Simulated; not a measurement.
A geometry from early in the relaxation of the (321) surface of fcc Cu in its 1x1 cell, outermost plane spacing 0.49 Å in the ideal cut.

```xyz
22
Lattice="4.4458 0.0000 0.0000 -1.4819 5.5449 0.0000 0.0000 0.0000 26.5000" Properties=species:S:1:pos:R:3 pbc="T T T"
Cu     0.7410     4.3567     8.1567
Cu     2.9639     3.1685     8.6418
Cu     0.7410     1.9803     9.1268
Cu     2.9639     0.7921     9.6119
Cu    -0.7410     5.1489    10.0970
Cu     1.4819     3.9606    10.5821
Cu    -0.7410     2.7725    11.0671
Cu     1.4819     1.5843    11.5522
Cu     3.7048     0.3961    12.0373
Cu     0.0000     4.7528    12.5224
Cu     2.2229     3.5646    13.0075
Cu     0.0000     2.3764    13.4925
Cu     2.2229     1.1882    13.9776
Cu     0.0000     0.0000    14.4627
Cu     0.7410     4.3567    14.9478
Cu     2.9639     3.1685    15.4329
Cu     0.7410     1.9803    15.9179
Cu     2.9639     0.7921    16.4030
Cu    -0.7410     5.1489    16.8881
Cu     1.4819     3.9606    17.3732
Cu    -0.7410     2.7725    17.8583
Cu     1.4819     1.5843    18.3433
```

Set-up: 22 atoms, 10.2 Å thick at the start (thin: gaps and levels are the slab's own); mesh 9x7x1; 0.1 eV smearing; dipole correction on; one frame; start symmetry kept, larger cells not searched; no spin, no spin-orbit, no U.

### Question
Which of the free atoms feel forces over three tenths of the largest in PBE, and what are they?

### Answer


| atom | Fx (eV/Å) | Fy | Fz |
|---|---|---|---|
| Cu1 | -0.02 | -0.14 | 0.64 |
| Cu22 | 0.02 | 0.14 | -0.64 |
| Cu5 | 0.00 | 0.11 | -0.33 |
| Cu18 | 0.00 | -0.11 | 0.33 |
| Cu2 | -0.01 | 0.04 | 0.22 |
| Cu6 | 0.03 | 0.07 | -0.22 |
| Cu17 | -0.03 | -0.07 | 0.22 |
| Cu21 | 0.01 | -0.04 | -0.22 |
